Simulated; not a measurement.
Point defect Mg interstitial in graphite

Method: PBE-D3(BJ), PAW (plane waves to 420 eV). Cell and caveats: 64-site cell; 3×3×4 Γ-centred k-points; start: void with 7C nearest; not converged in cell size; relaxed from one start, so a lower configuration may exist.

Neighbours after relaxation, in Å: of the Mg atom: C 2.18, C 2.18, C 2.26, C 2.26, C 2.26, C 2.26.

Formation energies E_f are those of the neutral cell. Chemical conditions: host crystal and elements as references (Δμ(Mg) = 0.00 eV; Mg taken from its element, since no compound that bounds it was computed at this level; only phases computed here count, gases as isolated molecules at 0 K). Reference phases: Mg: hcp Mg.

The name describes the start; the neighbours show where the atoms ended.

| charge | moment (μB) | point group | largest move off a lattice site (Å) | E_f, host crystal and elements as references (eV) |
|---|---|---|---|---|
| 0 | not spin-polarised | C2h | 0.40 | 2.53 |

Point groups are those of the whole cell at tolerances of 0.03 and 0.1 Å ("near" where only the looser one holds); none is given for unsettled states.
